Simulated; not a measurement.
Start from YAl₃ (space group P6_3/mmc, No. 194; a = 6.208 Å, c = 4.593 Å; a cell from a computed database, its experimental status unchecked).

The values are results of PBEsol (PAW, spin-orbit coupling left out), not measurements.

For the base:

```
Item                   Value
-------------------  -------
Lattice parameter a  6.208 Å
c/a ratio              0.740
```

The change: every Al is replaced by P; the structure is relaxed again.

Tabulated Pauling electronegativity and covalent radius: Al 1.61, 1.21 Å; P 2.19, 1.07 Å.

Predict the new lattice parameter a.

The lattice parameter a drops by 0.509 Å (6.208 Å → 5.699 Å).

What does the calculation give for the c/a ratio after the change?

The c/a ratio goes up by 0.194, from 0.740 to 0.934.

Whether these cells are dynamically stable was not tested. As relaxed here, YP3 is a hypothetical phase, not in the database extracts checked. All final runs are without spin polarisation. YP3 changed shape or symmetry markedly on relaxing and may have left the parent's structure type.
